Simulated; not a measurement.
Consider the following.

```
CELL_PARAMETERS angstrom
      2.71386     0.00000     0.00000
     -1.35693     2.35027     0.00000
      0.00000     0.00000     9.84887
ATOMIC_POSITIONS crystal
  P  0.33333 0.66667 0.98050
  P  0.66667 0.33333 0.48050
  N  0.33333 0.66667 0.39430
  N  0.66667 0.33333 0.89430
```

No spin polarisation.

Level of theory: r2SCAN/PAW, no SOC. Γ-centred 14×14×4 mesh, Fermi–Dirac width 0.05 eV.

Predict the band gap, space group, smallest direct gap and gap character.


```json
{
 "band_gap": "1.79 eV",
 "space_group": "P6_3mc (No. 186)",
 "smallest_direct_gap": "2.68 eV",
 "gap_character": "indirect, K–Γ (52 % along) → M"
}
```

Semilocal Kohn–Sham gaps tend to fall short of experiment. Swap products start from the parent's structure and symmetry; they can be hypothetical, and stability was not tested.
